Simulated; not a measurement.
# A computed series for AlCo: thickness series

The reference is AlCo in the CsCl type structure (space group Pm-3m, No. 221; non-magnetic).

```
AlCo
1.0
    2.85208     0.00000     0.00000
    0.00000     2.85208     0.00000
    0.00000     0.00000     2.85208
Al Co
1 1
Direct
  0.00000   0.00000   0.00000
  0.50000   0.50000   0.50000
```

Cartesian axes are those of the cell as printed.

Free-standing slabs (2 atom(s) a layer) normal to [110] with 15 Å of vacuum; in-plane cell held at bulk.

Computed with plane-wave PAW DFT at the PBE level (unnamed code 420 eV), without spin-orbit coupling.

Notes on the quantities. excess energy per area of both faces: slab less bulk energy over the cell's area: twice a surface energy; uncertain by up to 0.2 J/m²; layer's space group: with vacuum.

| case | excess energy per area of both faces | layer's space group | thickness between the outermost nuclei |
|---|---|---|---|
| 1 layer | – | Pmmm (No. 47) | – |
| 2 layers | [?] | Pmma (No. 51) | 2.22 Å |
| 3 layers | 4.4 J/m² | Pmmm (No. 47) | 4.19 Å |
| 4 layers | 4.3 J/m² | Pmma (No. 51) | 6.24 Å |
| 5 layers | 4.3 J/m² | Pmmm (No. 47) | 8.27 Å |
| 6 layers | 4.3 J/m² | Pmma (No. 51) | 10.29 Å |
| 7 layers | 4.3 J/m² | Pmmm (No. 47) | 12.31 Å |

Question: Some entries are withheld; estimate them.

Answer: 
- 2 layers, excess energy per area of both faces: 4.53 J/m²

Slab and bulk use different k-meshes, which limits the precision of the excess energy. Stability against distortions was not tested. Seeded moments were not kept for the base. The final runs are not spin-polarised.
